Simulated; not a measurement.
The starting structures come from a database of crystals and need not be the phases stable at ambient conditions.

 Where the default PAW files enter, the runs use the earlier of the program's two default sets.

Consider the following.

```xyz
10
Lattice="5.3790 0.0000 0.0000 2.6895 5.0115 0.0000 2.6895 1.4434 4.4291" Properties=species:S:1:pos:R:3 pbc="T T T"
Zn     5.3790     5.0560     1.6187
Zn     5.3790     1.3989     2.8105
Sn     2.6895     2.9734     0.6642
Sn     8.0685     3.4815     3.7649
O      6.2238     3.8028     0.2214
O      4.5343     2.6521     4.2077
O      6.4434     4.8274     3.3655
O      4.3146     1.6275     1.0637
O      3.4699     4.3740     1.9743
O      7.2882     2.0809     2.4548
```

Space group of this cell: R-3. The cell is taken as given; by PBEsol its mean pressure is -7.0 GPa.

Calculation: PBEsol (plane waves, PAW).

The current runs along the normal of the first two printed vectors; no spin-orbit coupling. Scaled by the factor s: both lengths across the current (ions clamped). The meshes follow the cell: 8×6×8 and 8×6 across at s = 0.98, 8×8×8 and 6×6 across at s = 1.00, 8×6×8 and 6×6 across at s = 1.02.

```tsv
s	mean pressure (GPa)	slowest mid-gap decay constant κ (1/Å)
0.98	-0.3	0.161
1.00	-7.0	0.138
1.02	-12.2	?
```

Q: Take the slope of the slowest mid-gap decay constant κ against ln s from the two given rows, extrapolate to s = 1.02, and say what the run there gives.

A: Slope = (0.161 − 0.138) / ln 0.98 = -1.14 1/Å. The line gives 0.138 + (-1.14) × ln 1.02 = 0.115 1/Å. The run gives 0.115 1/Å, as the line does.
